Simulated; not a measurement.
Start of a relaxation of TaS2 on TaS2 on TaS2 (TaS2 trigonal-prismatic (1H); facing S atop S, which symmetry holds and which is mostly a maximum against sliding):

```xyz
9
Lattice="3.3128 0.0000 0.0000 -1.6564 2.8690 0.0000 0.0000 0.0000 33.6200" Properties=species:S:1:pos:R:3 pbc="T T T"
S      1.6564     0.9563     9.0000
Ta     0.0000     1.9127    10.5700
S      1.6564     0.9563    12.1400
S      1.6564     0.9563    15.2400
Ta     0.0000     0.0000    16.8100
S      1.6564     0.9563    18.3800
S      1.6564     0.9563    21.4800
Ta     0.0000     1.9127    23.0500
S      1.6564     0.9563    24.6200
```

Method: PBE+D3(BJ) (plane waves to 420 eV, PAW). Spin–orbit coupling is left out; the runs are not spin-polarised. Its k-point mesh 15×15×1, Fermi–Dirac width 0.05 eV. A dipole correction is on.

Held fixed: the whole cell; free forces relaxed under 0.012 eV/Å.

What does it relax into, and how much energy is released?

The energy falls by 0.042 eV, and the end has space group P-6m2, which the start had and the run cannot lower; the largest move of an atom within the cell is 0.240 Å (S3).

```xyz
9
Lattice="3.3128 0.0000 0.0000 -1.6564 2.8690 0.0000 0.0000 0.0000 33.6200" Properties=species:S:1:pos:R:3 pbc="T T T"
S      1.6564     0.9563     8.7688
Ta     0.0000     1.9127    10.3404
S      1.6564     0.9563    11.8996
S      1.6564     0.9563    15.2463
Ta     0.0000     0.0000    16.8100
S      1.6564     0.9563    18.3737
S      1.6564     0.9563    21.7204
Ta     0.0000     1.9127    23.2796
S      1.6564     0.9563    24.8512
```
